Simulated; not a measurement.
**Relaxation of cell and atoms of Ca₂Os₂O₇ (Imma, 22 atoms in the cell) at several settings**

```xyz
22
Lattice="-3.6838 5.1690 3.7706 3.6838 -5.1690 3.7706 3.6838 5.1690 -3.7706" Properties=species:S:1:pos:R:3 pbc="T T T"
Os     1.8419     2.5845     1.8853
Os    -1.8419     2.5845     1.8853
O      0.0000     2.5845     1.2179
O      3.6838     2.5845     2.5527
Os     0.0000     0.0000     3.7706
Os     3.6838     0.0000     0.0000
Ca     0.0000     0.0000     0.0000
Ca     0.0000     5.1690     0.0000
O      3.6838    -0.9956     1.7194
O      0.0000     0.9956     5.4901
O      0.0000     6.1646     2.0512
O      3.6838     4.1735    -1.7194
Ca     1.8419     2.5845    -1.8853
Ca     1.8419    -2.5845     1.8853
O      1.5155     3.9626     3.2835
O      2.1683     6.3755    -0.4872
O      5.1993     1.2064     0.4872
O      2.1683     3.9626     0.4872
O      2.1683     1.2064     0.4872
O      1.5155    -1.2064     4.2578
O     -1.5155     3.9626     3.2835
O      1.5155     1.2064     3.2835
```

Base: PBEsol, default PAW files made with PBE. Its settings: basis.ecutwfc = 420 eV; kpoints.mp_grid.grid = 3 3 3; hamiltonian.xc = pbesol; hamiltonian.pseudopotentials = {kind: paw} (the program's default PAW files); scf.occupations.method = cold; scf.occupations.width = 0.05 eV. Starting volume 13.05 Å³ per atom.

Each line gives the change from the base single point and the result:

- hamiltonian.dispersion: default → d3bj; relax: default → cell and atoms [DFT, PBEsol-D3BJ, plane waves, default PAW files made with PBE]: pressure 0.03 GPa; largest force (vector length) 0.004 eV/Å; final cell a = 7.1568 Å, b = 7.1568 Å, c = 7.1568 Å, α = 119.88°, β = 91.17°, γ = 118.77°; final volume per atom 11.90 Å³; relaxation steps 10.
- relax: default → cell and atoms; relax.cell.p_target: default → 2 GPa: pressure 1.99 GPa; largest force (vector length) 0.003 eV/Å; final cell a = b = c = 7.1676 Å, α = 119.93°, β = 91.17°, γ = 118.73°; final volume per atom 11.95 Å³; relaxation steps 11; free energy against the base single point -54.4 meV/atom.

The starting cell comes from a database of published, mostly measured structures (it also holds non-ambient and calculated ones), without a prior relaxation at this level. Its lattice was rescaled by a random factor within 2.5 % of one. Spin polarisation is off. In the base run, forces exceed 1 eV/Å. The program's pressure includes its estimate of the finite-basis (Pulay) stress.

Left out of this page: 1 run of the series outside the window shown, repeating another row's setting, or not comparable.

Keys are those of the program.
